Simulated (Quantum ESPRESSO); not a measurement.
A working Quantum ESPRESSO input for In₂O₃ (Ia-3, 40 atoms in the cell) (DFT, PBE, plane waves, GBRV 1.5 ultrasoft (PBE) pseudopotentials):

```fortran
&control
  calculation = 'scf'
  prefix = 'in2o3'
  outdir = './out'
  pseudo_dir = './'
  tprnfor = .true.
  tstress = .true.
/
&system
  ibrav = 0
  nat = 40
  ntyp = 2
  ecutwfc = 40
  ecutrho = 200
  occupations = 'smearing'
  smearing = 'fermi-dirac'
  degauss = 0.0036749
/
&electrons
  conv_thr = 1.0e-11
  mixing_beta = 0.5
/
ATOMIC_SPECIES
In   114.8180  in_pbe_v1.4.uspp.F.UPF
O     15.9990  o_pbe_v1.2.uspp.F.UPF
CELL_PARAMETERS bohr
  -9.61749088     9.61749088     9.61749088
   9.61749088    -9.61749088     9.61749088
   9.61749088     9.61749088    -9.61749088
ATOMIC_POSITIONS alat
In    0.28867514    0.28867514    0.28867514
In   -0.28867514    0.28867514    0.28867514
In    0.28867514    0.28867514   -0.28867514
In    0.28867514   -0.28867514    0.28867514
In    0.53866780    0.00000000    0.28867514
In    0.03868247    0.00000000    0.86602540
In    0.28867514    0.53866780    0.00000000
In    0.86602540    0.03868247    0.00000000
In    0.00000000    0.28867514    0.53866780
In    0.00000000    0.86602540    0.03868247
In    0.03868247    0.57735027    0.28867514
In    0.53866780    0.57735027   -0.28867514
In    0.28867514    0.03868247    0.57735027
In   -0.28867514    0.53866780    0.57735027
In    0.57735027    0.28867514    0.03868247
In    0.57735027   -0.28867514    0.53866780
O     0.45091056    0.17655371    0.44248125
O     0.70378998    0.40079656    0.44248125
O     0.12643971    0.17655371    0.71221929
O    -0.12643971    0.40079656    0.71221929
O     0.44248125    0.45091056    0.17655371
O     0.44248125    0.70378998    0.40079656
O     0.71221929    0.12643971    0.17655371
O     0.71221929   -0.12643971    0.40079656
O     0.17655371    0.44248125    0.45091056
O     0.40079656    0.44248125    0.70378998
O     0.17655371    0.71221929    0.12643971
O     0.40079656    0.71221929   -0.12643971
O     0.12643971    0.40079656    0.13486902
O    -0.12643971    0.17655371    0.13486902
O     0.45091056    0.40079656   -0.13486902
O     0.70378998    0.17655371   -0.13486902
O     0.13486902    0.12643971    0.40079656
O     0.13486902   -0.12643971    0.17655371
O    -0.13486902    0.45091056    0.40079656
O    -0.13486902    0.70378998    0.17655371
O     0.40079656    0.13486902    0.12643971
O     0.17655371    0.13486902   -0.12643971
O     0.40079656   -0.13486902    0.45091056
O     0.17655371   -0.13486902    0.70378998
K_POINTS automatic
2 2 2  0 0 0
```

The run converged in 12 iterations: free energy E − TS -39618.9004 eV; top of the valence band (on the code's own zero) 8.57 eV; gap on the k-point mesh 1.11 eV; pressure 3.55 GPa; largest force (vector length) 0.323 eV/Å. Each of these slips is then made, one at a time:

(1)
```diff
-  -9.61749088     9.61749088     9.61749088
-   9.61749088    -9.61749088     9.61749088
-   9.61749088     9.61749088    -9.61749088
+  -5.08935749     5.08935749     5.08935749
+   5.08935749    -5.08935749     5.08935749
+   5.08935749     5.08935749    -5.08935749
```

(2)
```diff
-  mixing_beta = 0.5
+  mixing_beta = 0.9
+  mixing_ndim = 2
```

(3)
```diff
-  nat = 40
+  nat = 39
```

**Question.** What happens in each case?

**Answer.** 
(1) Cell lengths in the wrong unit (bohr against Å). The run converged in 13 iterations without an error; against the sound input the free energy rises by 106 eV/atom, the pressure goes from 3.55 to 14170 GPa, the largest force goes from 0.323 to 51.67 eV/Å and no clean gap remains on the mesh (levels overlap or are partly filled), against 1.11 eV before.

(2) Unsuitable density mixing. The run converged in 16 iterations, and against the sound input the free energy stays essentially unchanged (within 1 meV/atom), the pressure stays at 3.55 GPa, the largest force stays at 0.323 eV/Å and the gap on the mesh stays at 1.113 eV.

(3) An atom count that does not match the list of atoms. The run converged in 16 iterations without an error; against the sound input the pressure goes from 3.55 to 3.78 GPa, the largest force goes from 0.323 to 0.568 eV/Å and the gap on the mesh goes from 1.113 to 1.015 eV. The full log also holds: “Warning: card O     0.17655371   -0.13486902    0.70378998 ignored”. The last oxygen is dropped, so the cell computed is In₁₆O₂₃, with an oxygen vacancy, and its gap runs from the filled vacancy level, not from the host's valence band, to the lowest empty level.

The starting cell was generated: these elements placed on a structure prototype, without a prior relaxation; it need not be a known phase or ordering of this composition. Its lattice was rescaled by a random factor within 2.5 % of one. In the base run, with a pressure of about 4 GPa the cell is away from its equilibrium volume at this level.

Left out of this page: 4 runs of the series outside the window shown, repeating another row's setting, or not comparable.
